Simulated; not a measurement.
AlHO2, pressure series

The parent structure is AlHO2 (space group Cmc2_1, No. 36; a = 2.8685 Å, b = 11.8833 Å, c = 3.7154 Å; layered, stacked along the long b axis).

Cell and atoms are relaxed at each pressure.

All numbers come from Kohn–Sham DFT with the PBEsol functional, run with PAW and 420 eV plane waves, spin-orbit coupling left out.

```tsv
variant	band gap	volume per atom
base	5.40 eV	7.92 Å³
pressure −2 GPa	5.25 eV	8.07 Å³
pressure 0.3 GPa	5.43 eV	7.89 Å³
pressure 0.7 GPa	5.45 eV	7.87 Å³
pressure 3 GPa	5.61 eV	7.72 Å³
pressure 5 GPa	5.75 eV	7.60 Å³
pressure 10 GPa	6.05 eV	7.35 Å³
```

Load acts through the strain it causes; cell and atoms are relaxed under it. No phonon test of stability was made. Competing high-pressure phases were not computed. No dispersion term is included in the PBEsol runs.
